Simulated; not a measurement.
The parent structure is BaF2 in the fluorite structure (space group Fm-3m, No. 225; a = 6.2464 Å). Axes: x, y, z lie along the cube axes.

All numbers come from PBE (PAW; 420 eV plane waves; no SOC).

It is then changed as follows: a pure shear with ε_xz = ε_zx = -0.0289, atoms relaxed at fixed cell.

Problem. Predict the stress tensor and what it implies for the stiffness.

Solution. Stress of the strained cell less that of the base (GPa, compression positive):
```
   0.10    0.00    1.35
   0.00    0.10    0.00
   1.35    0.00    0.10
```

Then −Δσ/γ with γ = 2ε = -0.0578 gives secant stiffness values (nonlinear terms included at this strain): C55 ≈ 23 GPa.

As a check, the harmonic strain energy −½ V₀ Δσ:ε is 5.0 meV/atom; the computed energy rise is 5.0 meV/atom.

Stability against distortions was not tested.
